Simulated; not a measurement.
Start of a relaxation of In-slab on MoSSe (a run towards one local minimum of the spacing) (MoSSe trigonal-prismatic (1H); layers strained to one cell):

```
CELL_PARAMETERS angstrom
      3.21714     0.00000     0.00000
     -1.60857     2.78612     0.00000
      0.00000     0.00000    32.29100
ATOMIC_POSITIONS crystal
  S  0.66667 0.33333 0.27872
  Mo 0.33333 0.66667 0.32610
  Se 0.66667 0.33333 0.37936
  In 0.00000 0.00000 0.46917
  In 0.33333 0.66667 0.55321
  In 0.66667 0.33333 0.63724
  In 0.00000 0.00000 0.72127
```

The numbers are results of PBE (plane waves to 420 eV, PAW), not measurements. No spin–orbit coupling; the runs are not spin-polarised. Its k-point mesh 15×15×1, Fermi–Dirac width 0.05 eV. A dipole correction is on.

Without a dispersion term the force test is met over a range of spacings. Held fixed: the whole cell; x and y of atoms 6, 7 are held; free forces relaxed under 0.012 eV/Å.

**Question.** What does it relax into, and how much energy is released?

**Answer.** The energy falls by 0.119 eV, and the end has space group P3m1, which the start had and the run cannot lower; the largest move of an atom within the cell is 0.882 Å (In7).

```
CELL_PARAMETERS angstrom
      3.21714     0.00000     0.00000
     -1.60857     2.78612     0.00000
      0.00000     0.00000    32.29100
ATOMIC_POSITIONS crystal
  S  0.66667 0.33333 0.25638
  Mo 0.33333 0.66667 0.30405
  Se 0.66667 0.33333 0.35730
  In 0.00000 0.00000 0.47508
  In 0.33333 0.66667 0.56647
  In 0.66667 0.33333 0.65719
  In 0.00000 0.00000 0.74859
```
